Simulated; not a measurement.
# A computed series for C: response to strain

The reference is C in the diamond structure (space group Fd-3m, No. 227).

```yaml
crystal:
  lattice:
    - [0.00000, 1.78579, 1.78579]
    - [1.78579, 0.00000, 1.78579]
    - [1.78579, 1.78579, 0.00000]
  atoms:
    - { symbol: C, position: [0.00000, 0.00000, 0.00000] }
    - { symbol: C, position: [0.25000, 0.25000, 0.25000] }
```

Cartesian axes are those of the cell as printed.

Strains are applied to the cell and any free atomic positions relax; under biaxial strain the out-of-plane vector relaxes too.

Level of theory: PBE, PAW, cutoff 420 eV, no spin-orbit coupling.

Notes on the quantities. energy relative to the base: free energy F.

```csv
"biaxial strain, plane normal [111], relaxed out of plane (%)",energy relative to the base (meV/atom)
0,0.0
0.42,0.8
0.83,3.0
1.25,6.6
1.67,11.7
2.08,?
2.5,25.7
```

### Question
Fit ΔE = Aε² + Bε³ (ε in %) to the rows shown and predict the withheld row.

### Answer
Least squares on the printed values gives A = 4.37 and B = -0.10 meV/atom (largest residual 0.0 meV/atom); this predicts 18.0 meV/atom, and the run gives 18.0 meV/atom, in agreement.

No phonon test of stability was made.
